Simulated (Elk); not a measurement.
Short convergence ladders for P (R-3m, 2 atoms in the cell)

```yaml
crystal:
  lattice:
    - [1.73090, 0.99934, 3.13907]
    - [-1.73090, 0.99934, 3.13907]
    - [0.00000, -1.99867, 3.13907]
  atoms:
    - { symbol: P, position: [0.23239, 0.23239, 0.23239] }
    - { symbol: P, position: [0.77292, 0.77292, 0.77292] }
```

Base method: PBEsol, all-electron FP-LAPW, Elk's shipped species files, APW+lo basis with extra local orbitals run with Elk 10.2.4.

Base settings: xctype = 22; rgkmax = 7.5; swidth = 0.00367493 Ha; ngridk = 5 5 5; gmaxvr = 16 1/bohr; nxlo = 2; lorbcnd = true; lmaxi = 3; maxscl = 100.

Core times come from one kind of shared machine, to one figure; runs under 30 s give none.

**The k-point mesh**

Only quantities that move along the ladder and can be compared are tabulated.

```tsv
ngridk	free energy less the last step's (meV/atom)
2 2 2	1148.70
4 4 4	-22.57
5 5 5	-13.39
7 7 7	-5.31
9 9 9	-1.64
10 10 10	0.00
```

Coarsest ngridk that holds the free energy within 2 meV/atom: not settled: the last two steps still differ by 1.6 meV/atom, over half the tolerance, so the ladder does not show it.

**The k-point mesh at a smearing width of 0.02 eV**

In this ladder: swidth = 0.000734986 Ha.

Only quantities that move along the ladder and can be compared are tabulated.

| ngridk | free energy less the last step's (meV/atom) | core time / last (rough) |
|---|---|---|
| 4 4 4 | -21.02 | – |
| 6 6 6 | -10.25 | – |
| 9 9 9 | -3.44 | 0.3 |
| 10 10 10 | -1.57 | 0.4 |
| 15 15 15 | 0.00 | 1 |

State of the free energy at the end of the ladder: still drifting one way, by 3.4 meV/atom over the last two steps, so the last step is no safe reference.

**The k-point mesh at a smearing width of 0.3 eV**

In this ladder: swidth = 0.0110248 Ha.

Only quantities that move along the ladder and can be compared are tabulated.

| ngridk | free energy less the last step's (meV/atom) | core time / last (rough) |
|---|---|---|
| 4 4 4 | -26.25 | – |
| 6 6 6 | -10.25 | – |
| 9 9 9 | -1.85 | 0.3 |
| 10 10 10 | -0.97 | 0.2 |
| 15 15 15 | 0.00 | 1 |

Coarsest ngridk that holds the free energy within 5 meV/atom of the last step, with all finer ones: 9 9 9, at about 0.3 of the last step's time; the step before is off by 10 meV/atom.

On the base run: the starting cell comes from a database of computed structures (which also holds hypothetical and non-ambient phases and stackings), without a prior relaxation at this level. Its lattice was rescaled by up to half a per cent. One atom was moved a little off its site on purpose. Values depend on the basis (sphere radii, cutoffs, local orbitals), which need not be converged. Without a gap this mesh is coarse (it stands for a supercell whose shortest vector is 17 Å).
